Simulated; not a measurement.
The parent structure is Ti2InB2 (space group P-6m2, No. 187; a = 3.0557 Å, c = 7.8293 Å; a layered boride that has been synthesised). Axes: x lies along a and z along c of the hexagonal cell.

One thing is altered: a pure shear with ε_xz = ε_zx = 0.0227; the atoms relax in the strained cell.

Levels (PAW): PBEsol (420 eV, spin-orbit coupling left out); r2SCAN (500 eV, no spin-orbit coupling).

The geometry is relaxed with PBEsol.

- PBEsol pressure: 0.3 GPa

Task: Predict the pressure from r2SCAN.

Result: The pressure increases by 3.2 GPa, from 0.3 GPa to 3.5 GPa.

Single points use the geometry relaxed with PBEsol. Their cutoffs differ, which shifts pressures a little. Stability against distortions was not tested. All final runs are without spin polarisation. An odd electron count without spin: Ti2InB2.
